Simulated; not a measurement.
## What Te → I does to hypothetical R-3m TiAgTe2

The reference is TiAgTe$_{2}$ (space group R-3m, No. 166; a = 3.7422 Å, c = 22.6848 Å (hexagonal axes); a hypothetical phase, not in the database extracts checked).

Perturbation: full substitution Te → I; the structure is relaxed again.

Computed with PBEsol (PAW; 420 eV plane waves; no spin-orbit coupling). Settings: 15×15×15 k-points, 0.05 eV Fermi–Dirac smearing, for the changed cell.

```csv
quantity,base,changed,shift
volume per atom,22.93 Å³,25.03 Å³,+2.105 Å³
density,7.44 g/cm³,6.79 g/cm³,-0.65 g/cm³
c/a ratio,6.062,7.518,+1.456
space group,R-3m (No. 166),R-3m (No. 166),–
band gap,zero,zero,–
```

Final structure:

```xyz
4
Lattice="1.7933 1.0354 8.9876 -1.7933 1.0354 8.9876 0.0000 -2.0707 8.9876" Properties=species:S:1:pos:R:3 pbc="T T T"
Ti     0.0000     0.0000     0.0000
Ag     0.0000     0.0000    13.4815
I      0.0000     0.0000     7.1435
I      0.0000     0.0000    19.8195
```

No phonon test of stability was made. As relaxed here, TiAgI2 is a hypothetical phase, not in the database extracts checked. The final runs are not spin-polarised. An odd electron count without spin: TiAgI2 and TiAgTe2. TiAgI2 changed shape or symmetry markedly on relaxing and may have left the parent's structure type. TiAgI2 and TiAgTe2 have a high density of states at the Fermi level and may be magnetic at this level.
